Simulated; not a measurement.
BP (Imm2), PBE with spin-orbit coupling, rigid bands run with an electronic-structure code: Condition of this run: uniaxial stress along [110] of 4 GPa (compression positive) (the target of the relaxation). band gap 1.10 eV, N_c = 2.81e19 cm⁻³ and N_v = 9.18e18 cm⁻³ at 300 K, conductivity masses along x (a = (-0.01, 2.25, 2.27) Å; b = (2.25, -0.01, 2.27) Å; c = (2.24, 2.24, 0.00) Å) of 0.407 mₑ (electrons) and 0.365 mₑ (holes). Take k_BT = 0.02585 eV.

What thermal injection velocity √(2k_BT/πm) limits a ballistic channel along the direction named?

8.43e6 cm/s for electrons and 8.91e6 cm/s for holes, a ratio of √(m_h/m_e) = 0.947, for dilute carriers.

What built-in voltage has an abrupt junction with N_A = 1e17 and N_D = 1e18 cm⁻³, all dopants ionised?

V_bi = E_g/e − (k_BT/e) ln(N_c N_v/(N_A N_D)) = 1.10 − 0.02585 × 7.86 = 0.90 V. It follows the computed gap one for one.

A film of it is 3 nm thick, with its normal along the direction named. Estimate the confinement energies in an infinite well.

ħ²π²/(2m t²) = 0.376 eV·nm²/(m/mₑ × t²) gives 103 meV for electrons and 114 meV for holes, so the gap would widen to about 1.32 eV. Finite barriers and nonparabolic bands lower this, and with several valleys or bands the heaviest mass along the normal sets the lowest level, not this average.

Rigid, parabolic bands with the computed gap; masses take one relaxation time for all states. Geometry: cell and atoms relaxed with PBEsol.
